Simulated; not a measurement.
# Element substitutions in Cr2GaC

Base system: Cr₂GaC (space group P6_3/mmc, No. 194; a = 2.832 Å, c = 12.383 Å; non-magnetic; a cell from a computed database, its experimental status unchecked).

Each row replaces one element on all its sites; cell and atoms are relaxed.

Method: PBEsol, no spin-orbit coupling.

```
change     density  c/a ratio
------  ----------  ---------
base    7.17 g/cm³      4.373
C → O   7.38 g/cm³      4.995
C → Si  6.83 g/cm³      6.194
C → Sn  7.76 g/cm³      5.477
```

Stability against distortions was not tested. As relaxed here, Cr2GaO, Cr2GaSi and Cr2GaSn are hypothetical phases, not in the database extracts checked. Starting moments died away, wholly or in part, for C → O, the base and C → Si; another magnetic solution may exist. No Hubbard U is applied and the magnetic state is the run's own (Cr2GaO and Cr2GaSn ferromagnetic); other magnetic orders, which need larger cells, were not tried and can change the relaxed cell. Spin-polarised in the final run: Cr2GaO and Cr2GaSn; the other runs are not. Cr2GaSi and Cr2GaSn changed shape or symmetry markedly on relaxing and may have left the parent's structure type.
